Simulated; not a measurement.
```
TiS2
1.0
    3.41330     0.00000     0.00000
   -1.70665     2.95600     0.00000
    0.00000     0.00000    18.78370
Ti S
1 2
Direct
  0.00000   0.00000   0.50000
  0.33333   0.66667   0.57560
  0.66667   0.33333   0.42440
```

Level of theory: HSE06, rigid bands (plane waves, PAW, scalar-relativistic). Cell: cell and atoms relaxed with PBE.

### Question
Predict the in-plane conductivity mass (n e² τ/σ) of dilute electrons in this single sheet at 300 K.

### Answer
0.48 mₑ.

### Question
What in-plane conductivity effective mass do dilute holes have at 300 K?

### Answer
0.199 mₑ.

### Question
And the band gap?

### Answer
0.75 eV at this level.

Rigid bands, one relaxation time for all states, no polarons. Spin-orbit coupling is left out; where it splits the top of the valence band it changes the hole mass and lowers the gap. Geometry: cell and atoms relaxed with PBE.
